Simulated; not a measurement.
Start from VN in the rock salt structure (space group Fm-3m, No. 225; a = 4.1168 Å).

(Cell as relaxed with PBE.)

Levels (PAW): PBE (420 eV, no spin-orbit coupling); r2SCAN (500 eV, scalar-relativistic without spin-orbit coupling).

Each level relaxes its own structure.

```json
[
 {"base": "volume per atom", "PBE": "8.72 Å³", "r2SCAN": "8.63 Å³"},
 {"base": "lattice parameter a", "PBE": "4.117 Å", "r2SCAN": "4.103 Å"},
 {"base": "band gap", "PBE": "zero", "r2SCAN": "zero"},
 {"base": "largest site moment", "PBE": "0.00 μB", "r2SCAN": "0.30 μB"}
]
```

Modification: a hydrostatic pressure of 1.8 GPa.

```json
[
 {"quantity": "band gap", "PBE": "zero", "r2SCAN": "___"},
 {"quantity": "shortest interatomic distance", "PBE": "2.055 Å", "r2SCAN": "___"}
]
```

**Question.** Given the PBE results, estimate those of r2SCAN.

**Answer.** 
- band gap, r2SCAN: zero
- shortest interatomic distance, r2SCAN: 2.047 Å

PBE's shortest interatomic distance lies 0.0070 Å above r2SCAN's (0.3 %); the two agree on the band gap. Neither level is exact; r2SCAN is the comparison here, not a measurement.

Other magnetic orders, which the real material may have, were not ruled out. Load acts through the strain it causes; cell and atoms are relaxed under it. Stability against distortions was not tested. Starting moments died away, wholly or in part, for the base; another magnetic solution may exist. Spin-polarised in the final run: r2SCAN pressure 1.8 GPa and r2SCAN base; the other runs are not.
